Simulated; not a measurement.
Worked example: self-consistent single point of IrRh3 (Pm-3m, 4 atoms in the cell) in the unnamed code.

Computed with PBEsol, PAW files made with PBE (plane waves; the unnamed code).

```
IrRh3
1.0
    3.81706     0.00000     0.00000
    0.00000     3.81706     0.00000
    0.00000     0.00000     3.81706
Ir Rh
1 3
Direct
  0.00000   0.00000   0.00000
  0.00000   0.50000   0.50000
  0.50000   0.00000   0.50000
  0.50000   0.50000   0.00000
```

Reference input (self-consistent single point, DFT, LDA (PW92), plane waves, PAW files made with PBE): basis.ecutwfc = 420 eV; kpoints.mp_grid.grid = 6 6 6; hamiltonian.xc = lda; hamiltonian.pseudopotentials = {kind: paw} (the program's default PAW files); scf.occupations.method = fermi_dirac; scf.occupations.width = 0.1 eV. This run's input differs from it in these lines:

Unnamed-code input:
```diff
@@ -16,3 +16,3 @@
 hamiltonian:
-  xc: lda
+  xc: pbesol
   pseudopotentials: { paw: { folder: ./paw }, kind: paw }
```

Output (repeated stretches shortened):

```
SCF iter   1: F=—  HF=-30820.344262 eV  |F-HF|=—  |Δ(HF+E_count)|=         —  Δρ=1.51e-1  dr2=1.81e1  ethr=3.10e-3  ⟨swp⟩=4.8  Hψ=2563  notcnv=0  defer=1
all-band conjugate gradients solve this SCF's bands
preconditioner: auto → Kerker (q_TF=auto, 2.821 Å⁻¹)
SCF iter   2: F=—  HF=-30817.610126 eV  |F-HF|=—  |Δ(HF+E_count)|=    2.73e0  Δρ=6.89e-2  dr2=4.02e0  ethr=3.10e-3  ⟨swp⟩=2.1  Hψ=1506  notcnv=0
   [... lines left out ...]
SCF iter   6: F=—  HF=-30816.949393 eV  |F-HF|=—  |Δ(HF+E_count)|=   1.55e-4  Δρ=1.42e-4  dr2=1.37e-5  ethr=1.95e-6  ⟨swp⟩=1.4  Hψ=834  notcnv=0
SCF iter   7: F=—  HF=-30816.949373 eV  |F-HF|=—  |Δ(HF+E_count)|=   1.97e-5  Δρ=4.51e-5  dr2=1.11e-6  ethr=2.02e-8  ⟨swp⟩=2.0  Hψ=1195  notcnv=0
SCF iter   8: F=—  HF=-30816.949373 eV  |F-HF|=—  |Δ(HF+E_count)|=   2.04e-7  Δρ=1.56e-5  dr2=2.30e-7  ethr=1.47e-10  ⟨swp⟩=5.2  Hψ=3106  notcnv=0
SCF iter   9: F=-30816.949373 eV  HF=-30816.949373 eV  |F-HF|=2.45e-8  |Δ(HF+E_count)|=   2.53e-8  Δρ=5.49e-6  dr2=2.81e-8  ethr=1.47e-10  ⟨swp⟩=3.5  Hψ=2291  notcnv=0
SCF 1 converged in 9 iterations: F = -30816.949373 eV  dr2 = 2.81e-8
Free energy (F): -30816.949373 eV
Internal energy: -30816.807618 eV  (E = F + TS)
E sigma→0 (E₀):  -30816.878495 eV
Entropy (-TS):   -0.141755 eV (-35.439 meV/atom)
Fermi energy:    22.961133 eV
--- Forces (eV/Å), atoms counted from 1 ---
  atom   1  Ir    -0.00000000     0.00000000     0.00000000
   [... zero for the other atoms too ...]
--- Stress (GPa, compression-positive) ---
       -5.921557       0.000000       0.000000
       -0.000000      -5.921557       0.000000
        0.000000       0.000000      -5.921557
  P = ⅓ Tr σ = -5.9216 GPa (-59.216 kbar)
  The stress holds the Pulay correction. Without it, at fixed plane waves, as pw.x and ABINIT print it: P = -6.0135 GPa
```

The run converged in 9 iterations. Against the reference run the pressure goes from -11.88 to -5.92 GPa.

The starting cell comes from a database of computed structures (which also holds hypothetical and non-ambient phases and stackings), without a prior relaxation at this level. Spin polarisation is off. With a pressure of about -6 GPa the cell is away from its equilibrium volume at this level. The unnamed code's pressure includes its estimate of the finite-basis (Pulay) stress.
